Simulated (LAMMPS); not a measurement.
Atomistic model of a symmetric tilt boundary about [001] in Au (fcc), boundary plane (12 5 0) of one grain on (12 -5 0) of the other.

All values are model results, not measurements: classical force field (static), pair style eam, the elements' _u3.eam files (universal-3 set of Foiles, Baskes and Daw); code LAMMPS.

Starting crystal:

Au is modelled in the cubic space group Fm-3m (No. 225), the fcc (Cu type) structure, Pearson symbol cF4. Conventional cell: a = b = c = 4.080 Å, α = β = γ = 90.00°. Au on 4a has 12 Au at 2.885 Å (cuboctahedral). (Neighbours: up to the widest gap in distance over summed covalent radii, below 1.35, at either atom.)

**Question.** Predict the largest excess energy of an atom, the excess volume, the boundary energy (lowest found), the disorientation (full cubic symmetry).

**Answer.** largest excess energy of an atom: 0.33 eV; excess volume: 0.23 Å; boundary energy (lowest found): 0.681 J/m²; disorientation (full cubic symmetry): 44.76 °.
